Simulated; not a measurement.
A periodic model of amorphous Si$_{30}$N$_{41}$Al: The frame is taken from the quench, at a set temperature of 300 K (mean kinetic temperature of the stretch 342 K), run with the CHGNet potential and a short-range wall. N atoms were pushed apart under 1.9 Å during the dynamics, to hinder bonds among them. The volume is set by the preparation, not predicted. It is a model cell: composition and starting density were chosen by hand, and all elements were melted together. The stretch lasted under a few ps.

```
AlN41Si30
1.0
    9.31844     0.00000     0.00000
    0.00000     9.31844     0.00000
    0.00000     0.00000     9.31844
Si N Al
30 41 1
Direct
  0.57666   0.21934   0.83127
  0.33842   0.01239   0.78721
  0.39004   0.46758   0.79441
  0.21665   0.86140   0.38904
  0.15796   0.61458   0.60406
  0.62132   0.68606   0.98252
  0.39216   0.58370   0.49373
  0.95992   0.87865   0.60160
  0.45705   0.26341   0.36150
  0.06761   0.82318   0.83100
  0.21899   0.13910   0.49614
  0.98567   0.22386   0.16826
  0.47227   0.18000   0.06595
  0.85388   0.71733   0.19481
  0.48649   0.97414   0.50462
  0.25562   0.37741   0.26675
  0.37873   0.68116   0.18322
  0.19128   0.80209   0.06811
  0.73353   0.16094   0.10522
  0.62487   0.51285   0.72107
  0.71369   0.24054   0.39989
  0.97582   0.95495   0.26123
  0.84503   0.64855   0.88675
  0.14197   0.30272   0.74216
  0.90954   0.40064   0.65634
  0.67229   0.92127   0.73137
  0.88962   0.12037   0.84305
  0.69508   0.74263   0.46260
  0.70140   0.49066   0.42035
  0.61030   0.89555   0.22260
  0.43174   0.12430   0.89628
  0.51985   0.57761   0.86993
  0.32007   0.99821   0.44793
  0.62658   0.28078   0.99886
  0.22232   0.89323   0.89504
  0.78930   0.36237   0.52469
  0.36574   0.53996   0.30509
  0.71597   0.09830   0.76803
  0.78024   0.86563   0.58268
  0.07908   0.44306   0.61691
  0.29273   0.84287   0.22097
  0.07972   0.09746   0.23714
  0.05805   0.74546   0.66404
  0.59511   0.59532   0.55054
  0.97274   0.96718   0.76954
  0.22741   0.14953   0.68461
  0.47944   0.93314   0.68640
  0.24981   0.70567   0.47057
  0.24431   0.38541   0.87284
  0.80024   0.52200   0.76128
  0.71654   0.79903   0.85982
  0.02526   0.65624   0.90732
  0.33286   0.56800   0.65760
  0.29702   0.30769   0.44140
  0.55945   0.84268   0.39770
  0.95668   0.27097   0.77011
  0.09582   0.38712   0.16737
  0.53002   0.35297   0.71861
  0.56783   0.13734   0.44413
  0.58735   0.05694   0.14679
  0.90329   0.13672   0.02124
  0.04117   0.92098   0.43924
  0.80428   0.63046   0.35832
  0.54026   0.76030   0.12156
  0.78525   0.61945   0.05539
  0.27791   0.63706   0.03925
  0.81500   0.21983   0.25187
  0.59683   0.38188   0.32982
  0.02949   0.78595   0.17800
  0.37857   0.25893   0.18966
  0.79340   0.89778   0.22829
  0.14028   0.50614   0.00112
```

Level of theory: PBE, scalar-relativistic without spin-orbit coupling (plane waves to 420 eV, PAW). Sampling: the zone centre alone; Fermi-Dirac width 0.02 eV; no spin polarisation.

Question: What static pressure (without the ions' kinetic part) does the frame have on this sampling and cutoff?

Answer: 7.87 GPa

Question: Which atoms bear the largest forces, and how large is the r.m.s. force component?

Answer: Si7 (3.97 eV/Å along [0.17, 0.46, -0.87]), Si28 (3.25 eV/Å along [0.35, 0.65, 0.67]), Si19 (2.98 eV/Å along [-0.28, 0.26, -0.92]), Si12 (2.89 eV/Å along [0.22, 0.95, -0.22]), N42 (2.86 eV/Å along [0.81, -0.30, 0.50]), N39 (2.84 eV/Å along [-0.77, -0.47, -0.43]), Si25 (2.70 eV/Å along [-0.85, 0.43, 0.31]), Si3 (2.61 eV/Å along [-0.27, -0.35, 0.90]). The r.m.s. component is 1.01 eV/Å.
